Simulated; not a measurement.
**(Mg,Cd)S: CdMg$_{3}$S$_{4}$**

A 16-atom cell of (Mg,Cd)S started in the rock salt structure, site fractions Mg 0.750, Cd 0.250, short-range order -0.11 among the nearest mixed sites of the first mixed sublattice (0 is random, a negative value favours unlike neighbours), space group Cmmm at the end, an ordered arrangement that its symmetry holds.

Calculation: PBE (plane waves to 420 eV, PAW). Scalar-relativistic, without spin–orbit coupling; PBE gaps are too small against experiment. Its k-point mesh 4×4×4, Fermi–Dirac width 0.01 eV.

| Property | Value |
|---|---|
| volume per atom | 18.67 Å³ |
| Mg–S bonds (within 1.22 times the sum of covalent radii) | 2.638 Å on average, from 2.606 to 2.654 (36) |
| Cd–S bonds (within 1.22 times the sum of covalent radii) | 2.701 Å on average, from 2.700 to 2.701 (12) |
| PBE gap over the mesh and listed points off it | 1.60 eV |

```yaml
crystal:
  lattice:
    - [0.00112, 5.30586, 5.30573]
    - [5.30685, 0.00000, 5.30685]
    - [5.30573, 5.30586, 0.00112]
  atoms:
    - { symbol: Cd, position: [0.00000, 0.00000, 0.00000] }
    - { symbol: Mg, position: [0.00000, 0.00000, 0.50000] }
    - { symbol: Cd, position: [0.00000, 0.50000, 0.00000] }
    - { symbol: Mg, position: [0.00000, 0.50000, 0.50000] }
    - { symbol: Mg, position: [0.50000, 0.00000, 0.00000] }
    - { symbol: Mg, position: [0.50000, 0.00000, 0.50000] }
    - { symbol: Mg, position: [0.50000, 0.50000, 0.00000] }
    - { symbol: Mg, position: [0.50000, 0.50000, 0.50000] }
    - { symbol: S, position: [0.25443, 0.24557, 0.25443] }
    - { symbol: S, position: [0.25898, 0.25000, 0.74102] }
    - { symbol: S, position: [0.25443, 0.74557, 0.25443] }
    - { symbol: S, position: [0.25898, 0.75000, 0.74102] }
    - { symbol: S, position: [0.74102, 0.25000, 0.25898] }
    - { symbol: S, position: [0.74557, 0.25443, 0.74557] }
    - { symbol: S, position: [0.74102, 0.75000, 0.25898] }
    - { symbol: S, position: [0.74557, 0.75443, 0.74557] }
```
